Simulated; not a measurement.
Starting structure for the (210) surface of fcc Ir in its 1x1 cell, outermost plane spacing 0.87 Å in the ideal cut.

```xyz
13
Lattice="3.8710 0.0000 0.0000 -1.9355 4.3279 0.0000 0.0000 0.0000 26.5000" Properties=species:S:1:pos:R:3 pbc="T T T"
Ir     0.0000     2.5967     8.0565
Ir     1.9355     0.8656     8.9221
Ir     1.9355     3.4623     9.7877
Ir     0.0000     1.7312    10.6533
Ir     1.9355     0.0000    11.5188
Ir     1.9355     2.5967    12.3844
Ir     0.0000     0.8656    13.2500
Ir     0.0000     3.4623    14.1156
Ir     1.9355     1.7312    14.9812
Ir     0.0000     0.0000    15.8467
Ir     0.0000     2.5967    16.7123
Ir     1.9355     0.8656    17.5779
Ir     1.9355     3.4623    18.4435
```

Calculation: PBE (plane waves to 420 eV, PAW).

Model: 13-atom slab, 10.4 Å thick at the start (thin: gaps and levels are the slab's own), 11x9x1 mesh, Fermi-Dirac 0.1 eV, dipole correction, all atoms relaxed; held to the part of the start's symmetry that mesh and held atoms allow; no spin, no spin-orbit, no U.

Q: Which atoms move most when this structure relaxes, how far, and what energy is gained?

A: the energy falls by 0.42 eV. Moves over a fifth of the largest (Å, atoms counted from 1):

```
atom    Δx     Δy     Δz
----  ----  -----  -----
Ir1   0.00   0.01   0.17
Ir13  0.00  -0.01  -0.17
Ir3   0.00   0.03  -0.06
Ir11  0.00  -0.03   0.06
Ir2   0.00   0.01   0.06
Ir12  0.00  -0.01  -0.06
Ir5   0.00  -0.03   0.03
Ir9   0.00   0.03  -0.03
```

Path of the relaxation:

```json
[
 {"step": "1", "E − E_final (eV)": "0.416", "largest force component (eV/Å)": "1.927"},
 {"step": "2", "E − E_final (eV)": "0.097", "largest force component (eV/Å)": "0.966"},
 {"step": "3", "E − E_final (eV)": "0.010", "largest force component (eV/Å)": "0.176"},
 {"step": "4", "E − E_final (eV)": "0.002", "largest force component (eV/Å)": "0.068"},
 {"step": "5", "E − E_final (eV)": "0.000", "largest force component (eV/Å)": "0.020"},
 {"step": "6", "E − E_final (eV)": "0.000", "largest force component (eV/Å)": "0.006"}
]
```
